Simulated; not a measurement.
Step 2 of the relaxation of Al vacancy + Mo on the Al site in fcc Al, charge 0: positions (Å) and forces (eV/Å). These are PBE, PAW (plane waves to 420 eV) values and carry that method's errors. 4×4×4 shifted k-points, no spin polarisation. The relaxation began from host sites. No random moves were made, so the site's symmetry is held.

```
107
Lattice="12.1259 0.0000 0.0000 0.0000 12.1259 0.0000 0.0000 0.0000 12.1259" Properties=species:S:1:pos:R:3:forces:R:3 pbc="T T T"
Mo     0.0000     2.1587     2.1587    0.0000   -0.6796   -0.6796
Al     1.8665     0.0857     1.9480    0.0330   -0.2084    0.0787
Al     1.8665     1.9480     0.0857    0.0330    0.0787   -0.2084
Al     0.0000     0.0820     3.9622    0.0000   -0.1748    0.2189
Al     0.0000     2.0201     6.0866    0.0000   -0.0075    0.0673
Al     1.9924     0.0277     6.0377    0.0042   -0.0124   -0.0176
Al     1.9582     2.0238     3.9800    0.2972   -0.0076    0.2519
Al     0.0000     0.0055     8.0952    0.0000   -0.0166   -0.0213
Al     0.0000     1.9683    10.1511    0.0000    0.0576   -0.1475
Al     1.9628     0.0033    10.1538    0.0496    0.0250   -0.0055
Al     2.0073     2.0137     8.0917    0.0278    0.0076    0.0231
Al     0.0000     3.9622     0.0820    0.0000    0.2189   -0.1748
Al     0.0000     6.0866     2.0201    0.0000    0.0673   -0.0075
Al     1.9582     3.9800     2.0238    0.2972    0.2519   -0.0076
Al     1.9924     6.0377     0.0277    0.0042   -0.0176   -0.0124
Al     0.0000     3.9851     3.9851    0.0000    0.4816    0.4816
Al     0.0000     6.0566     6.0566    0.0000    0.0134    0.0134
Al     1.9921     4.0140     6.0442    0.0122    0.0105    0.0191
Al     1.9921     6.0442     4.0140    0.0122    0.0191    0.0105
Al     0.0000     4.0170     8.1012    0.0000    0.0284    0.0370
Al     0.0000     6.0460    10.1214    0.0000    0.0145   -0.0309
Al     1.9850     4.0001    10.1407    0.0083    0.0027    0.0326
Al     2.0148     6.0504     8.0886    0.0203    0.0087   -0.0158
Al     0.0000     8.0952     0.0055    0.0000   -0.0213   -0.0166
Al     0.0000    10.1511     1.9683    0.0000   -0.1475    0.0576
Al     2.0073     8.0917     2.0137    0.0278    0.0231    0.0076
Al     1.9628    10.1538     0.0033    0.0496   -0.0055    0.0250
Al     0.0000     8.1012     4.0170    0.0000    0.0370    0.0284
Al     0.0000    10.1214     6.0460    0.0000   -0.0309    0.0145
Al     2.0148     8.0886     6.0504    0.0203   -0.0158    0.0087
Al     1.9850    10.1407     4.0001    0.0083    0.0326    0.0027
Al     0.0000     8.0920     8.0920    0.0000    0.0015    0.0015
Al     0.0000    10.1485    10.1485    0.0000   -0.0653   -0.0653
Al     2.0120     8.0830    10.1141    0.0228   -0.0111   -0.0171
Al     2.0120    10.1141     8.0830    0.0228   -0.0171   -0.0111
Al     4.0066     0.0209     0.0209   -0.0133   -0.0070   -0.0070
Al     4.0437     2.0127     2.0127    0.0645    0.0058    0.0058
Al     6.0629     0.0111     2.0131    0.0000   -0.0309    0.0070
Al     6.0629     2.0131     0.0111    0.0000    0.0070   -0.0309
Al     3.9983     0.0304     3.9918   -0.0229   -0.0180    0.0054
Al     4.0278     2.0169     6.0534    0.0324   -0.0026    0.0178
Al     6.0629     0.0031     6.0468    0.0000   -0.0184    0.0137
Al     6.0629     2.0160     4.0242    0.0000    0.0096    0.0486
Al     4.0183     0.0024     8.0940    0.0223   -0.0121   -0.0111
Al     4.0115     2.0105    10.1310    0.0353    0.0010   -0.0437
Al     6.0629     0.0037    10.1176    0.0000   -0.0107   -0.0257
Al     6.0629     2.0123     8.0909    0.0000   -0.0013    0.0043
Al     3.9983     3.9918     0.0304   -0.0229    0.0054   -0.0180
Al     4.0278     6.0534     2.0169    0.0324    0.0178   -0.0026
Al     6.0629     4.0242     2.0160    0.0000    0.0486    0.0096
Al     6.0629     6.0468     0.0031    0.0000    0.0137   -0.0184
Al     4.0189     4.0159     4.0159    0.0079    0.0072    0.0072
Al     4.0212     6.0453     6.0453    0.0040   -0.0017   -0.0017
Al     6.0629     4.0343     6.0545    0.0000    0.0147    0.0201
Al     6.0629     6.0545     4.0343    0.0000    0.0201    0.0147
Al     4.0317     4.0330     8.0900    0.0219    0.0269   -0.0148
Al     4.0173     6.0401    10.1306    0.0078   -0.0110    0.0008
Al     6.0629     4.0268    10.1213    0.0000    0.0347   -0.0145
Al     6.0629     6.0473     8.0916    0.0000    0.0358   -0.0120
Al     4.0183     8.0940     0.0024    0.0223   -0.0111   -0.0121
Al     4.0115    10.1310     2.0105    0.0353   -0.0437    0.0010
Al     6.0629     8.0909     2.0123    0.0000    0.0043   -0.0013
Al     6.0629    10.1176     0.0037    0.0000   -0.0257   -0.0107
Al     4.0317     8.0900     4.0330    0.0219   -0.0148    0.0269
Al     4.0173    10.1306     6.0401    0.0078    0.0008   -0.0110
Al     6.0629     8.0916     6.0473    0.0000   -0.0120    0.0358
Al     6.0629    10.1213     4.0268    0.0000   -0.0145    0.0347
Al     4.0253     8.0835     8.0835    0.0333   -0.0105   -0.0105
Al     4.0296    10.1187    10.1187    0.0026    0.0020    0.0020
Al     6.0629     8.0840    10.1255    0.0000   -0.0199   -0.0296
Al     6.0629    10.1255     8.0840    0.0000   -0.0296   -0.0199
Al     8.1192     0.0209     0.0209    0.0133   -0.0070   -0.0070
Al     8.0822     2.0127     2.0127   -0.0645    0.0058    0.0058
Al    10.2594     0.0857     1.9480   -0.0330   -0.2084    0.0787
Al    10.2594     1.9480     0.0857   -0.0330    0.0787   -0.2084
Al     8.1276     0.0304     3.9918    0.0229   -0.0180    0.0054
Al     8.0980     2.0169     6.0534   -0.0324   -0.0026    0.0178
Al    10.1335     0.0277     6.0377   -0.0042   -0.0124   -0.0176
Al    10.1677     2.0238     3.9800   -0.2972   -0.0076    0.2519
Al     8.1076     0.0024     8.0940   -0.0223   -0.0121   -0.0111
Al     8.1144     2.0105    10.1310   -0.0353    0.0010   -0.0437
Al    10.1631     0.0033    10.1538   -0.0496    0.0250   -0.0055
Al    10.1186     2.0137     8.0917   -0.0278    0.0076    0.0231
Al     8.1276     3.9918     0.0304    0.0229    0.0054   -0.0180
Al     8.0980     6.0534     2.0169   -0.0324    0.0178   -0.0026
Al    10.1677     3.9800     2.0238   -0.2972    0.2519   -0.0076
Al    10.1335     6.0377     0.0277   -0.0042   -0.0176   -0.0124
Al     8.1070     4.0159     4.0159   -0.0079    0.0072    0.0072
Al     8.1047     6.0453     6.0453   -0.0040   -0.0017   -0.0017
Al    10.1338     4.0140     6.0442   -0.0122    0.0105    0.0191
Al    10.1338     6.0442     4.0140   -0.0122    0.0191    0.0105
Al     8.0942     4.0330     8.0900   -0.0219    0.0269   -0.0148
Al     8.1086     6.0401    10.1306   -0.0078   -0.0110    0.0008
Al    10.1409     4.0001    10.1407   -0.0083    0.0027    0.0326
Al    10.1111     6.0504     8.0886   -0.0203    0.0087   -0.0158
Al     8.1076     8.0940     0.0024   -0.0223   -0.0111   -0.0121
Al     8.1144    10.1310     2.0105   -0.0353   -0.0437    0.0010
Al    10.1186     8.0917     2.0137   -0.0278    0.0231    0.0076
Al    10.1631    10.1538     0.0033   -0.0496   -0.0055    0.0250
Al     8.0942     8.0900     4.0330   -0.0219   -0.0148    0.0269
Al     8.1086    10.1306     6.0401   -0.0078    0.0008   -0.0110
Al    10.1111     8.0886     6.0504   -0.0203   -0.0158    0.0087
Al    10.1409    10.1407     4.0001   -0.0083    0.0326    0.0027
Al     8.1006     8.0835     8.0835   -0.0333   -0.0105   -0.0105
Al     8.0963    10.1187    10.1187   -0.0026    0.0020    0.0020
Al    10.1139     8.0830    10.1141   -0.0228   -0.0111   -0.0171
Al    10.1139    10.1141     8.0830   -0.0228   -0.0171   -0.0111
```

The cell's energy here lies 0.13 eV above the relaxed end, reached after 7 steps.
